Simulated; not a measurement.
System: interstitial H in Li2S (Fm-3m) (charge state +1). These are PBE, PAW (plane waves to 420 eV) values and carry that method's errors.

96-site cell at the relaxed PBE lattice, the Γ point alone, smearing 0.01 eV, spin-restricted, no finite-size correction. No zero-point or tunnelling terms. The charge state is imposed; whether it is stable for some Fermi level was not computed. Sites that were not tried may lie lower.

Barriers: single points on a 2×2×2 k-point mesh shifted by half a step at the bands' geometries.

The step: one H atom jumps by itself. Atoms about the jump, Cartesian Å from the middle of the jump, before and after:

| atom | x0 | y0 | z0 | x1 | y1 | z1 |
|---|---|---|---|---|---|---|
| H1 | -0.01 | 0.67 | 0.67 | 0.01 | -0.67 | -0.67 |
| S2 | 0.00 | -0.70 | 0.65 | 0.00 | -0.65 | 0.70 |
| Li3 | 1.58 | 0.85 | -0.92 | 1.58 | 0.93 | -0.86 |
| Li4 | -1.58 | 0.86 | -0.93 | -1.58 | 0.92 | -0.85 |
| S5 | 0.00 | 2.18 | -2.18 | 0.00 | 2.18 | -2.18 |
| Li6 | -1.53 | -2.13 | -0.88 | -1.59 | -2.24 | -0.86 |
| Li7 | -1.59 | 0.86 | 2.24 | -1.53 | 0.88 | 2.13 |
| Li8 | 1.53 | -2.13 | -0.88 | 1.59 | -2.24 | -0.86 |
| Li9 | 1.59 | 0.86 | 2.24 | 1.53 | 0.88 | 2.13 |
| S10 | -2.87 | -0.66 | -2.22 | -2.84 | -0.66 | -2.18 |
| S11 | -2.84 | 2.18 | 0.66 | -2.87 | 2.22 | 0.66 |
| S12 | 2.87 | -0.66 | -2.22 | 2.84 | -0.66 | -2.18 |
| S13 | 2.84 | 2.18 | 0.66 | 2.87 | 2.22 | 0.66 |
| Li14 | -1.43 | 0.76 | -3.66 | -1.42 | 0.77 | -3.65 |
| Li15 | -1.42 | 3.65 | -0.77 | -1.43 | 3.66 | -0.76 |
| Li16 | 1.43 | 0.76 | -3.66 | 1.42 | 0.77 | -3.65 |
| Li17 | 1.42 | 3.65 | -0.77 | 1.43 | 3.66 | -0.76 |
| Li18 | -1.53 | -2.13 | 2.19 | -1.54 | -2.19 | 2.13 |
| Li19 | 1.54 | -2.13 | 2.19 | 1.53 | -2.19 | 2.13 |

Problem. Where do these atoms stand at the saddle point, and how high is it?

Solution. 
```json
[
 {"atom": "H1", "x": "-0.05", "y": "0.28", "z": "-0.28"},
 {"atom": "S2", "x": "0.01", "y": "-0.68", "z": "0.68"},
 {"atom": "Li3", "x": "1.72", "y": "0.95", "z": "-0.95"},
 {"atom": "Li4", "x": "-1.77", "y": "1.02", "z": "-1.02"},
 {"atom": "S5", "x": "0.00", "y": "2.14", "z": "-2.14"},
 {"atom": "Li6", "x": "-1.50", "y": "-2.14", "z": "-0.82"},
 {"atom": "Li7", "x": "-1.50", "y": "0.82", "z": "2.14"},
 {"atom": "Li8", "x": "1.50", "y": "-2.14", "z": "-0.82"},
 {"atom": "Li9", "x": "1.50", "y": "0.82", "z": "2.14"},
 {"atom": "S10", "x": "-2.87", "y": "-0.67", "z": "-2.20"},
 {"atom": "S11", "x": "-2.87", "y": "2.20", "z": "0.67"},
 {"atom": "S12", "x": "2.87", "y": "-0.67", "z": "-2.20"},
 {"atom": "S13", "x": "2.87", "y": "2.20", "z": "0.67"},
 {"atom": "Li14", "x": "-1.42", "y": "0.73", "z": "-3.68"},
 {"atom": "Li15", "x": "-1.42", "y": "3.68", "z": "-0.73"},
 {"atom": "Li16", "x": "1.43", "y": "0.74", "z": "-3.67"},
 {"atom": "Li17", "x": "1.43", "y": "3.67", "z": "-0.74"},
 {"atom": "Li18", "x": "-1.58", "y": "-2.17", "z": "2.17"},
 {"atom": "Li19", "x": "1.60", "y": "-2.19", "z": "2.19"}
]
```
It lies 0.050 eV above the start and 0.050 eV above the end. The saddle point's order was not checked, and it lies on a symmetry element of the cell, where a band can be held. Symmetry-equivalent saddle points exist between the same ends.
